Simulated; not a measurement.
Consider the energy of the reaction as written. Reaction: 2 cell B → cell A + C (graphite). Negative: the products are lower in energy.

Cell A: a cell of composition Si48C47, 3.19 g/cm³, strained in plane, with a, b and their angle held at those of SiC (3C, zinc blende, F-43m); spin state with PBE: run without spin, k-point mesh 4×3×1.
```xyz
95
Lattice="6.1499 -0.0002 0.0538 0.0000 7.5322 0.0379 0.1906 0.1144 21.4710" Properties=species:S:1:pos:R:3 pbc="T T T"
Si    -0.3300     4.8926     2.0188
C     -0.1938     3.0059     1.9911
Si     1.2857     2.3890     2.9704
C      1.1703     0.5245     3.2184
Si     1.3607     7.2343     1.6664
Si     1.2159     4.8827     4.7065
C      1.2029     5.5312     1.2326
C      1.2715     3.0016     4.7573
Si     0.0230     3.0498     0.0578
Si    -0.3589     7.3731     4.0429
C     -0.3345     5.5032     3.8380
Si    -0.3469     4.8751     7.2966
C     -0.2249     2.9889     7.4245
Si     1.3330     2.3393     8.3557
C      1.0924     0.4882     8.5168
Si     1.1624     7.3777     6.7037
Si     1.1708     4.8528     9.7614
C      1.1934     5.5070     6.4709
C      1.6337     2.9960    10.0533
Si    -0.2666     2.3654     5.6526
Si    -0.4960     7.3856     9.4765
C     -0.3693     0.4834     5.7832
C     -0.3772     5.5731     9.0042
Si     0.5653     0.5177    12.5756
C      0.3821     2.3599    12.8282
Si     1.9393     3.0254    13.7443
C      2.0634     4.9103    13.8891
Si     2.1083     5.6244    12.1715
Si     2.0409     0.4996    15.3805
C      2.1502     7.4568    11.6599
C      1.9706     2.3783    15.4981
Si     0.1731     3.1084    11.1480
Si     6.6711     5.5291    14.7690
C      0.5704     4.9203    11.4758
C      0.5339     7.4073    14.4746
Si     0.4776     0.4540    18.0968
C      0.3981     2.3518    18.1655
Si     1.9469     3.0230    19.0209
C      2.0376     4.8878    19.1712
Si     2.0255     5.5207    17.3681
Si     2.0641     0.5210    20.5809
C      2.0212     7.3951    17.2188
C      1.7645     2.4064    20.7333
Si     6.5806     2.9918    16.4455
Si     6.6208     5.3221    20.2114
C      6.6462     4.8761    16.5363
C      0.4980     7.2813    19.9591
Si     2.7590     4.8790     2.0306
C      2.8508     3.0163     2.1136
Si     4.4003     2.3695     2.9659
C      4.3243     0.4799     3.0872
Si     4.2378     7.2241     1.3907
Si     4.2888     4.8660     4.7430
C      4.2698     5.4139     1.1407
C      4.3607     2.9780     4.7653
Si     3.0207     2.2909     0.4072
Si     2.7744     7.3794     4.0400
C      2.6637     0.4983     0.7692
C      2.7666     5.5057     3.8564
Si     2.7252     4.8730     7.3232
C      2.8509     2.9858     7.4426
Si     4.4058     2.3396     8.3853
C      4.1611     0.4878     8.5534
Si     4.2352     7.3739     6.7484
Si     4.2466     4.8538     9.7880
C      4.2670     5.4982     6.5055
C      4.7071     2.9964    10.0824
Si     2.8106     2.3668     5.6647
Si     2.5763     7.3847     9.5083
C      2.7287     0.4852     5.7870
C      2.6958     5.5710     9.0316
Si     3.6378     0.5190    12.6070
C      3.4558     2.3612    12.8591
Si     5.0188     3.0268    13.7687
C      5.1394     4.9118    13.9211
Si     5.1851     5.6247    12.2011
Si     5.1327     0.4997    15.3973
C      5.2245     7.4567    11.6911
C      5.0513     2.3794    15.5191
Si     3.2474     3.1094    11.1777
Si     3.5902     5.5357    14.7357
C      3.6467     4.9220    11.5040
C      3.6045     7.4116    14.5134
Si     3.5749     0.4889    18.0280
C      3.4808     2.3637    18.1408
Si     4.9708     2.9946    19.0792
C      5.0917     4.8668    19.1423
Si     5.0978     5.5126    17.3720
Si     5.1295     0.5272    20.7415
C      5.1241     7.3906    17.2236
C      4.8457     2.3811    20.8550
Si     3.5108     3.0130    16.3923
Si     3.6049     5.5547    19.9921
C      3.5610     4.8928    16.4934
C      3.6216     7.3997    19.8070
```

Cell B: a cell of composition Si24C24, 3.15 g/cm³, strained in plane, with a, b and their angle held at those of SiC (3C, zinc blende, F-43m); spin state with PBE: run without spin, k-point mesh 7×3×1.
```xyz
48
Lattice="3.0750 0.0000 0.0000 0.0000 7.5323 0.0000 0.0000 0.0000 21.9232" Properties=species:S:1:pos:R:3 pbc="T T T"
Si     3.0750     4.8527     2.0487
C      3.0750     2.9820     2.1372
Si     1.5375     2.3478     3.0519
C      1.5375     0.4737     3.2112
Si     1.5375     7.2498     1.5139
Si     1.5375     4.8609     4.7775
C      1.5375     5.4596     1.2430
C      1.5375     2.9784     4.8469
Si     3.0750     2.2833     0.3885
Si     0.0000     7.3572     4.0391
C      3.0750     0.4487     0.6967
C      3.0750     5.4784     3.9078
Si     0.0000     4.8668     7.4212
C      3.0750     2.9861     7.5530
Si     1.5375     2.3776     8.4802
C      1.5375     0.4985     8.4793
Si     1.5375     7.3640     6.6557
Si     1.5375     4.8647    10.1303
C      1.5375     5.4883     6.5661
C      1.5375     2.9561    10.2506
Si     0.0000     2.3599     5.7520
Si     0.0000     7.3141     9.2223
C      3.0750     0.4748     5.8180
C      0.0000     5.5162     9.1718
Si     3.0750     0.4199    13.0103
C      0.0000     2.2907    13.0988
Si     1.5375     2.9248    14.0135
C      1.5375     4.7989    14.1727
Si     1.5375     5.5551    12.4755
Si     1.5375     0.4117    15.7391
C      1.5375     7.3453    12.2046
C      1.5375     2.2942    15.8085
Si     0.0000     2.9893    11.3501
Si     3.0750     5.4477    15.0006
C      0.0000     4.8240    11.6583
C      3.0750    -0.2058    14.8693
Si     3.0750     0.4058    18.3828
C      3.0750     2.2866    18.5145
Si     1.5375     2.8950    19.4418
C      1.5375     4.7741    19.4409
Si     1.5375     5.4409    17.6173
Si     1.5375     0.4079    21.0919
C      1.5375    -0.2157    17.5277
C      1.5375     2.3165    21.2122
Si     3.0750     2.9127    16.7136
Si     0.0000     5.4909    20.1838
C      0.0000     4.7978    16.7796
C      3.0750     7.2887    20.1334
```

Reference: C (graphite, P6₃/mmc), 4 atoms in the cell, k-point mesh 18×18×6 on the run's own vectors. Conventional cell: a = b = 2.4650 Å, c = 6.7419 Å, α = β = 90.00°, γ = 120.00°.

Plane-wave PAW calculations with the program, its default PAW set, cutoff 420 eV, 500 eV for r2SCAN. The structures are at rest with PBE+D3(BJ), within the held lattices; other levels are single points on them. HSE06 runs on coarser k-point meshes, mended by the PBE difference between the two meshes. Some cells are metallic or hold partly filled levels, where a hybrid on a coarse mesh is less sure. Neutral cells; Fermi-Dirac smearing of at most 0.05 eV in the solids, energies taken to zero width. The lattices are those relaxed with PBE+D3(BJ) or held as stated, so at other levels the solids can be strained, which adds to the spread. Larger cells are relaxed from a start prepared with the learned potential CHGNet, on a coarser mesh till forces fall under 0.03 eV/Å, which some starts already meet. A dispersion term (D3(BJ), or D4 for r2SCAN) was computed beside these levels and is taken off wherever the name lacks it. The PAW files were made for PBE and serve at the other functionals too. Space groups of crystals are read within 0.01 Å. Nuclei at rest; no vibrational terms. No structure search was made; lower ones may exist. Values are for these cell sizes. The cells' k-point meshes differ in density, so the last digit is unsettled. Neither cell is perfect 3C-SiC: each holds two grains joined by grain boundaries. The value includes the rearrangement of the boundaries between B and A and is not the formation energy of a carbon vacancy in the bulk crystal. Cell B has symmetry Pmc2₁ within 0.02 Å and got no random move, so less symmetric positions, which may lie lower, weren't tried.

Task: Give the value at the level r2SCAN.

Result: -2.90 eV, for 2 cell B → cell A + C (graphite).

Task: What do the other levels give, and how wide is the spread?

Result: 
```json
[
 {"Level": "PBE", "value (eV)": "-2.87", "less r2SCAN": "0.03"},
 {"Level": "PBE+D3(BJ)", "value (eV)": "-3.13", "less r2SCAN": "-0.23"},
 {"Level": "r2SCAN+D4", "value (eV)": "-3.05", "less r2SCAN": "-0.15"},
 {"Level": "HSE06", "value (eV)": "-3.44", "less r2SCAN": "-0.54"}
]
```

The levels shown span 0.57 eV, from HSE06 (-3.44) to PBE (-2.87).
